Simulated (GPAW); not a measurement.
Worked example: self-consistent single point of MnAs (P6_3/mmc, 4 atoms in the cell) in GPAW.

Computed with LDA (Perdew-Wang 92), GPAW PAW datasets LDA (gpaw-data 1.0.1) (plane waves; GPAW).

```
MnAs
1.0
    3.70738     0.00000     0.00000
   -1.85369     3.21069     0.00000
    0.00000     0.00000     5.65507
Mn As
2 2
Direct
  0.00000   0.00000   0.00000
  0.00000   0.00000   0.50000
  0.66667   0.33333   0.75000
  0.33333   0.66667   0.25000
```
Moments meant for the start (each program seeds them in its own way; μB, in the order of the atoms Mn Mn As As): 4.0 4.0 0.0 0.0.

Reference input (self-consistent single point, DFT PBE, plane waves, GPAW PAW datasets PBE (gpaw-data 1.0.1)): spinpol = true; mode = pw; ecut = 850 eV; xc = PBE; kpts = 7 7 4; mesh shift (steps) = 0 0 0; occupations.name = fermi-dirac; occupations.width = 0.1 eV; nbands = -8; convergence.density = 1e-05 e/electron; symmetry.symmorphic = false; symmetry.tolerance = 0.0005. This run's input differs from it in these lines:

```diff
@@ -18,3 +18,3 @@
             mode=PW(850),
-            xc='PBE',
+            xc='LDA',
             kpts={'size': (7, 7, 4), 'gamma': True},
```

Its files differ too (potentials: GPAW PAW datasets LDA (gpaw-data 1.0.1)).

The program printed (abridged):

```
     iter     time        total  log10-change:  magmom
                         energy   eigst   dens
iter:   1 --:--:--   -32.602087                   +8.0101
iter:   2 --:--:--   -32.741025   -0.66  -1.42    +6.7366
iter:   3 --:--:--   -32.750223   -1.21  -1.46    +5.7863
iter:   4 --:--:--   -32.631976   -2.11  -1.61    +5.9362
iter:   5 --:--:--   -32.604143   -2.54  -1.63    +5.8255
iter:   6 --:--:--   -32.606929   -3.14  -2.36    +5.7704
iter:   7 --:--:--   -32.604404c  -2.67  -2.22    +5.7861
iter:   8 --:--:--   -32.596643c  -3.82  -2.42    +5.7704
iter:   9 --:--:--   -32.596820c  -5.39  -3.16    +5.7651
   [... lines left out ...]
iter:  11 --:--:--   -32.596239c  -5.99  -3.43    +5.7577
iter:  12 --:--:--   -32.596227c  -7.26  -4.02    +5.7556
iter:  13 --:--:--   -32.596203c  -7.55c -4.17    +5.7515
iter:  14 --:--:--   -32.596209c  -7.10  -4.15    +5.7517
iter:  15 --:--:--   -32.596230c  -6.64  -3.78    +5.7515
iter:  16 --:--:--   -32.596231c  -8.36c -4.25    +5.7516
iter:  17 --:--:--   -32.596229c  -7.74c -4.26    +5.7523
iter:  18 --:--:--   -32.596230c  -9.16c -4.73    +5.7524
iter:  19 --:--:--   -32.596229c  -9.08c -4.88    +5.7524
iter:  20 --:--:--   -32.596228c  -9.91c -4.98    +5.7525
iter:  21 --:--:--   -32.596227c  -9.73c -5.03c   +5.7525
Converged after 21 iterations.

Dipole moment: (0.000000, -0.000000, 0.000000) |e|*Ang

Total magnetic moment: (0.000000, 0.000000, 5.752452)
Local magnetic moments:
   0 Mn ( 0.000000,  0.000000,  2.849762)
   1 Mn ( 0.000000,  0.000000,  2.849762)
   2 As ( 0.000000,  0.000000, -0.085701)
   3 As ( 0.000000,  0.000000, -0.085701)

Energy contributions relative to reference atoms: (reference = -185750.759596)

Kinetic:        +15.547056
Potential:      -14.018706
External:        +0.000000
XC:             -34.385521
Entropy (-ST):   -0.101460
Local:           +0.311674
SIC:             +0.000000
--------------------------
Free energy:    -32.646957
Extrapolated:   -32.596227

Spin contamination: 0.295453 electrons
Showing only first 2 kpts
                      Up                     Down
   [... lines left out ...]
Fermi level: 7.51838
No gap
   [... lines left out ...]
Energy (eV): -32.596227

Forces in eV/Ang:
  0 Mn    0.00000   -0.00000    0.00000
  1 Mn    0.00000   -0.00000    0.00000
  2 As   -0.00000    0.00000    0.00000
  3 As    0.00000   -0.00000    0.00000

Stress tensor:
     0.081082    -0.000000     0.000000
    -0.000000     0.081082     0.000000
     0.000000     0.000000     0.095450
Stress (GPa, Voigt): [12.9908 12.9908 15.2928  0.      0.     -0.    ]
```

The run converged in 21 iterations. GPAW prints stress with tension positive. Against the reference run the pressure goes from -3.16 to -13.76 GPa and the size of the net moment goes from 1.53 to 1.44 μB/atom.

The starting cell comes from a database of computed structures (which also holds hypothetical and non-ambient phases and stackings), without a prior relaxation at this level. Its lattice was rescaled by a random factor within 2.5 % of one. The magnetic order is the one reached from the typed start; others were not searched systematically. With a pressure of about -14 GPa the cell is away from its equilibrium volume at this level.

Cost on one core of a shared machine: roughly 90 s.
